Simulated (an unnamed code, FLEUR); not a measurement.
An unnamed-code input for a self-consistent single point of TcN (P4_2/mmc, 4 atoms in the cell) (DFT, LDA (PW92), plane waves, PAW files):

Unnamed-code input:
```yaml
crystal:
  lattice:
    - [2.661486, 0.000000, 0.000000]
    - [0.000000, 2.661486, 0.000000]
    - [0.000000, 0.000000, 6.021845]
  atoms:
    - { symbol: Tc, position: [0.500000, 0.000000, 0.500000] }
    - { symbol: Tc, position: [0.000000, 0.500000, 0.000000] }
    - { symbol: N, position: [0.000000, 0.000000, 0.750000] }
    - { symbol: N, position: [0.000000, 0.000000, 0.250000] }
kpoints:
  mp_grid:
    grid: [8, 8, 4]
hamiltonian:
  xc: lda
  pseudopotentials:
    paw: { folder: ./paw }
    kind: paw
scf:
  occupations:
    method: fermi_dirac
    width: 0.1
output:
  forces: true
  eigenvalues: true
  stress: true
```

Task: Give the FLEUR input for the same structure, mesh, smearing and functional.

Result: One input that does it (others would too):

Input of the input generator:

```
TcN crystal
&input film=f /
1.0000000000 0.0000000000 0.0000000000
0.0000000000 1.0000000000 0.0000000000
0.0000000000 0.0000000000 2.2625875169
5.0294796245
1.0 1.0 1.0

4
43 0.5000000000 0.0000000000 0.5000000000
43 0.0000000000 0.5000000000 0.0000000000
7 0.0000000000 0.0000000000 0.7500000000
7 0.0000000000 0.0000000000 0.2500000000

&comp jspins=1 /
&exco xctyp='pz' /
&kpt div1=8 div2=8 div3=4 gamma=t /
&end /
```

```xml
<?xml version="1.0" encoding="UTF-8" standalone="no"?>
<fleurInput fleurInputVersion="0.39">
   <comment>
      TcN crystal                                                                                         
   </comment>
   <calculationSetup>
      <cutoffs Kmax="4.8" Gmax="14.4" GmaxXC="14.4" numbands="0"/>
      <scfLoop itmax="100" minDistance="0.00001" maxIterBroyd="40" imix="Anderson" alpha="0.05" precondParam="0.0" spinf="2.0"/>
      <coreElectrons ctail="T" frcor="F" kcrel="0" coretail_lmax="0"/>
      <xcFunctional name="pz" relativisticCorrections="F"/>
      <magnetism jspins="1"/>
      <soc l_soc="F" theta="0.0" phi="0.0" spav="F"/>
      <expertModes spex="0" secvar="F"/>
      <geometryOptimization l_f="T" forcealpha="1.0" forcemix="BFGS" epsdisp="0.00001" epsforce="0.00001"/>
      <ldaU l_linMix="F" mixParam="0.05" spinf="1.0"/>
   </calculationSetup>
   <cell>
      <bzIntegration valenceElectrons="40.0" mode="hist" fermiSmearingEnergy="0.00367493">
         <kPointListSelection listName="default-1"/>
         <!-- k-points included here -->
         <xi:include xmlns:xi="http://www.w3.org/2001/XInclude" href="kpts.xml"> </xi:include>
      </bzIntegration>
      <!-- symmetry operations included here -->
      <xi:include xmlns:xi="http://www.w3.org/2001/XInclude" href="sym.xml"> </xi:include>
      <bulkLattice scale="1.0">
         <bravaisMatrix>
            <row-1>    5.0294796245000004     0.0000000000000000     0.0000000000000000</row-1>
            <row-2>    0.0000000000000000     5.0294796245000004     0.0000000000000000</row-2>
            <row-3>    0.0000000000000000     0.0000000000000000    11.3796378148966006</row-3>
         </bravaisMatrix>
      </bulkLattice>
   </cell>
   <atomSpecies>
      <species name="Technetium (Tc)" element="Tc" atomicNumber="43">
         <mtSphere radius="2.22" gridPoints="783" logIncrement="0.016"/>
         <atomicCutoffs lmax="8" lnonsphr="6"/>
         <electronConfig flipSpins="F">
            <coreConfig>(1s1/2) (2s1/2) (2p1/2) (2p3/2) (3s1/2) (3p1/2) (3p3/2) (3d3/2) (3d5/2)</coreConfig>
            <valenceConfig>(4s1/2) (4p1/2) (4p3/2) (5s1/2) (4d3/2) (4d5/2)</valenceConfig>
            <stateOccupation state="(4d3/2)" spinUp="1.0" spinDown="1.0"/>
            <stateOccupation state="(4d5/2)" spinUp="1.5" spinDown="1.5"/>
         </electronConfig>
         <energyParameters s="5" p="5" d="4" f="4"/>
         <lo type="SCLO" l="0" n="4" eDeriv="0"/>
         <lo type="SCLO" l="1" n="4" eDeriv="0"/>
      </species>
      <species name="Nitrogen (N)" element="N" atomicNumber="7">
         <mtSphere radius="1.25" gridPoints="443" logIncrement="0.023"/>
         <atomicCutoffs lmax="6" lnonsphr="4"/>
         <electronConfig flipSpins="F">
            <coreConfig>(1s1/2)</coreConfig>
            <valenceConfig>(2s1/2) (2p1/2) (2p3/2)</valenceConfig>
            <stateOccupation state="(2p1/2)" spinUp="0.5" spinDown="0.5"/>
            <stateOccupation state="(2p3/2)" spinUp="1.0" spinDown="1.0"/>
         </electronConfig>
         <energyParameters s="2" p="2" d="3" f="4"/>
      </species>
   </atomSpecies>
   <atomGroups>
      <atomGroup species="Technetium (Tc)">
         <relPos label="                   1">1.000/2.000 .0000000000 1.000/2.000</relPos>
         <relPos label="                   2">.0000000000 1.000/2.000 .0000000000</relPos>
         <force calculate="T" relaxXYZ="TTT"/>
      </atomGroup>
      <atomGroup species="Nitrogen (N)">
         <relPos label="                   3">.0000000000 .0000000000 -1.000/4.000</relPos>
         <relPos label="                   4">.0000000000 .0000000000 1.000/4.000</relPos>
         <force calculate="T" relaxXYZ="TTT"/>
      </atomGroup>
   </atomGroups>
   <output dos="F" band="F" slice="F">
      <checks vchk="F" cdinf="F"/>
      <bandDOS minEnergy="-.5*Htr" maxEnergy="0.5*Htr" sigma="0.015" storeEVData="T"/>
      <vacuumDOS vacdos="F" integ="F" star="F" nstars="0" locx1="0.0" locy1="0.0" locx2="0.0" locy2="0.0" nstm="0" tworkf="0.0"/>
      <unfoldingBand unfoldBand="F" supercellX="1" supercellY="1" supercellZ="1"/>
      <plotting iplot="0" polar="F">
         <plot TwoD="T" vec1="  1.0  0.0  0.0" vec2="  0.0  1.0  0.0" vec3="  0.0  0.0  1.0" zero="  0.0  0.0  0.0" file="plot"/>
      </plotting>
      <chargeDensitySlicing numkpt="0" minEigenval="0.0" maxEigenval="0.0" nnne="0" pallst="F"/>
      <specialOutput eonly="F"/>
      <magneticCircularDichroism mcd="F" energyLo="-10.0" energyUp="0.0"/>
   </output>
  <!-- We include the file relax.xml here to enable relaxations (see documentation) -->
  <xi:include xmlns:xi="http://www.w3.org/2001/XInclude" href="relax.xml"> <xi:fallback/> </xi:include>
</fleurInput>
```

Basis settings and potentials, where a program has them, do not carry over. This input uses DFT, LDA (Perdew-Zunger), all-electron FLAPW (FLEUR), scalar-relativistic valence. LDA parametrisations can differ slightly between programs.

The starting cell comes from a database of computed structures (which also holds hypothetical and non-ambient phases and stackings), without a prior relaxation at this level. Its lattice was rescaled by a random factor within 2.5 % of one.
